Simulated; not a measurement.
AgBr (Fm-3m), PBEsol with spin-orbit coupling, rigid bands. Condition of this run: spin-orbit coupling switched on. Band gap 0.42 eV, N_c = 2.06e18 cm⁻³ and N_v = 5.69e19 cm⁻³ at 300 K, conductivity masses of 0.187 mₑ (electrons) and 0.642 mₑ (holes). Take k_BT = 0.02585 eV.

**Question.** A film of it is 5 nm thick. Estimate the confinement energies in an infinite well.

**Answer.** ħ²π²/(2m t²) = 0.376 eV·nm²/(m/mₑ × t²) gives 80.4 meV for electrons and 23.4 meV for holes, so the gap would widen to about 0.52 eV. Finite barriers and nonparabolic bands lower this, and with several valleys or bands the heaviest mass along the normal sets the lowest level, not this average.

**Question.** What thermal injection velocity √(2k_BT/πm) limits a ballistic channel?

**Answer.** 1.24e7 cm/s for electrons and 6.71e6 cm/s for holes, a ratio of √(m_h/m_e) = 1.85, for dilute carriers.

**Question.** Find the intrinsic carrier density and the intrinsic Fermi level.

**Answer.** n_i = √(N_c N_v) exp(−E_g/2k_BT) = 1.08e19 × exp(−8.12) = 3.2e15 cm⁻³. The level lies (k_BT/2) ln(N_v/N_c) = 43 meV from mid-gap (positive towards the conduction band). Each 0.1 eV added to the gap lowers n_i by a factor of 6.9.

Rigid bands with the computed gap, which PBEsol puts far too low for AgBr: the real film gap is much wider, and the real intrinsic density is lower by many orders of magnitude. The masses take one relaxation time for all states.
